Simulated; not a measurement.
We consider rock-salt AgI (model structure), described by r²SCAN+rVV10 (PAW).

Numerical settings: plane-wave cutoff 500 eV, 12×12×12 k mesh, Fermi–Dirac smearing 0.05 eV, no spin polarisation, scalar-relativistic PAW data made under PBE.

Cell (relaxed at this level):

```yaml
crystal:
  lattice:
    - [0.00000, 3.03393, 3.03393]
    - [3.03393, 0.00000, 3.03393]
    - [3.03393, 3.03393, 0.00000]
  atoms:
    - { symbol: Ag, position: [0.00000, 0.00000, 0.00000] }
    - { symbol: I, position: [0.50000, 0.50000, 0.50000] }
```

Task: What does this level give for the band gap?

Result: 
- band gap: 1.08 eV (on the SCF k mesh)

Note: the relaxation could raise the start's symmetry but not lower it, so the cell can be a saddle point.

Spin–orbit coupling is not included; with these elements it can move the gap by several tenths of an eV or more.

The computed numbers hold no vibrational or temperature effects.

A model structure was made by putting elements into a prototype or built by hand; it is no filed structure, need not be a known phase, and can be a saddle point held by its symmetry.
